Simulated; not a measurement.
## A computed series for Ni3N: element substitutions

The parent structure is Ni3N (space group P6_322, No. 182; non-magnetic; a cell from a computed database, its experimental status unchecked).

```cif
data_N2Ni6
_chemical_formula_sum 'Ni6 N2'
_space_group_name_H-M_alt 'P6322'
_space_group_IT_number 182
_space_group_name_Hall 'P 6c 2c'
_cell_length_a 4.54592
_cell_length_b 4.54592
_cell_length_c 4.24016
_cell_angle_alpha 90.000
_cell_angle_beta 90.000
_cell_angle_gamma 120.000
loop_
_atom_site_label
_atom_site_type_symbol
_atom_site_symmetry_multiplicity
_atom_site_Wyckoff_symbol
_atom_site_fract_x
_atom_site_fract_y
_atom_site_fract_z
_atom_site_occupancy
Ni1 Ni 6 g 0.00000 0.32916 0.00000 1
N1 N 2 c 0.33333 0.66667 0.25000 1
```

Each row replaces one element on all its sites; cell and atoms are relaxed.

All numbers come from DFT with PBEsol, PAW potentials and a 420 eV plane-wave cutoff, no SOC.

| variant | shortest interatomic distance | density | c/a ratio |
|---|---|---|---|
| base | 1.857 Å | 8.32 g/cm³ | 0.933 |
| Ni → Si | 2.100 Å | 3.36 g/cm³ | 0.781 |
| N → P | … | … | … |
| Ni → Nb | 2.125 Å | 8.29 g/cm³ | 0.943 |

**Question.** Some entries are withheld; estimate them.

**Answer.** 
- N → P, shortest interatomic distance: 2.137 Å
- N → P, density: 7.22 g/cm³
- N → P, c/a ratio: 0.778

No phonon test of stability was made. As relaxed here, Si3N, Ni3P and Nb3N are hypothetical phases, not in the database extracts checked. Seeded moments were not kept for the base and N → P. The final runs are not spin-polarised. Si3N has a high density of states at the Fermi level and may be magnetic at this level.
